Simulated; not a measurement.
A bare Pt wire along [100], 13 atoms a period, relaxed period 4.037 Å, atoms relaxed at each strain.

```csv
strain,energy (meV a period),axial force (nN)
-0.015,+15.6,-0.84
+0.015,+15.1,+0.76
```

The numbers are results of PBE (plane waves to 420 eV, PAW), not measurements. Mesh 1×1×16. No spin polarisation, so a magnetic state wasn't tested. It repeats along c; a and b span vacuum. An idealised model, cut from the bulk lattice. It keeps the symmetry and period of its start, so it need not be a minimum against all distortions. Values not marked SOC lack spin–orbit coupling. Buckling under compression is shut out by symmetry and the short period. Energies are free energies at a Fermi–Dirac width of 0.05 eV, from the unstrained cell.

Largest distance between nuclei across the axis 7.4 Å.

**Question.** Work out the axial stiffness dF/dε in two ways, and what it means for a modulus.

**Answer.** From the forces: (+0.76 − (-0.84))/0.030 = 53.3 nN. From the energies: (E₊ + E₋)/(ε² c) = 0.0307 eV/(0.015² × 4.037 Å) = 33.80 eV/Å = 54.2 nN. The two agree to within 2 %. A modulus needs an area, which is a convention at this size: a disc as wide as the nuclei (7.4 Å) gives 124 GPa, one 2.5 Å wider 69 GPa.
